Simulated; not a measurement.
Consider the following.

End structure of monolayer 1T SnSe2 under +2 % biaxial strain:

```yaml
crystal:
  lattice:
    - [3.94587, 0.00000, 0.00000]
    - [-1.97293, 3.41722, 0.00000]
    - [0.00000, 0.00000, 22.50000]
  atoms:
    - { symbol: Sn, position: [0.00000, 0.00000, 0.50000] }
    - { symbol: Se, position: [0.33333, 0.66667, 0.56983] }
    - { symbol: Se, position: [0.66667, 0.33333, 0.43017] }
```

Set-up: 3 atoms; mesh 9x9x1; 0.025 eV smearing; dipole correction on; all atoms relaxed; symmetry of the start imposed; no spin, no spin-orbit, no U.

Task: Predict the highest filled level below the top vacuum level from PBE.

Result: 6.22 eV

Task: What is the computed gap of the slab on its k-mesh (PBE)?

Result: 0.92 eV
